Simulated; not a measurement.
# A computed series for CsPbCl3: response to strain

The parent structure is CsPbCl₃ in the cubic perovskite structure (space group Pm-3m, No. 221).

```yaml
crystal:
  lattice:
    - [5.52086, 0.00000, 0.00000]
    - [0.00000, 5.52086, 0.00000]
    - [0.00000, 0.00000, 5.52086]
  atoms:
    - { symbol: Cs, position: [0.00000, 0.00000, 0.00000] }
    - { symbol: Pb, position: [0.50000, 0.50000, 0.50000] }
    - { symbol: Cl, position: [0.50000, 0.00000, 0.50000] }
    - { symbol: Cl, position: [0.00000, 0.50000, 0.50000] }
    - { symbol: Cl, position: [0.50000, 0.50000, 0.00000] }
```

Strains are applied to the cell and any free atomic positions relax.

Method: LDA (PAW; 420 eV plane waves; scalar-relativistic without spin-orbit coupling).

Notes on the quantities. energy relative to the base: free energy F.

```csv
isotropic strain (%),energy relative to the base (meV/atom)
0,0.0
0.6,1.0
1.2,3.8
1.8,?
2.4,14.7
3,22.5
```

Task: Fit ΔE = Aε² + Bε³ (ε in %) to the rows shown and predict the withheld row.

Result: Least squares on the printed values gives A = 2.75 and B = -0.084 meV/atom (largest residual 0.0 meV/atom); this predicts 8.4 meV/atom, and the run gives 8.5 meV/atom, in agreement.

Stability against distortions was not tested. Many cubic perovskites are stable only at high temperature; tilts and polar distortions were not tested. This is not the structure that CsPbCl3 has at room temperature and ambient pressure.
